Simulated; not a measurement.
## A computed series for WC: response to strain

The parent structure is WC (space group P-6m2, No. 187; a = 2.899 Å, c = 2.827 Å; relaxed with 0.1 eV smearing). Axes: x lies along a and z along c of the hexagonal cell.

Strains are applied to the cell and any free atomic positions relax.

All numbers come from plane-wave PAW DFT at the PBEsol level (unnamed code 420 eV), no spin-orbit coupling.

Candidates:
(a) uniaxial strain ε_zz = +1.50 %
(b) uniaxial strain ε_zz = −2.00 %
(c) uniaxial strain ε_zz = +0.50 %

Notes on the quantities. energy relative to the base: free energy F.

**Question.** Order them by energy relative to the base, highest first.

**Answer.** (b) uniaxial strain ε_zz = −2.00 % (+13 meV/atom), (a) uniaxial strain ε_zz = +1.50 % (+6.9 meV/atom), (c) uniaxial strain ε_zz = +0.50 % (+0.8 meV/atom)

No phonon test of stability was made. The final runs are not spin-polarised.
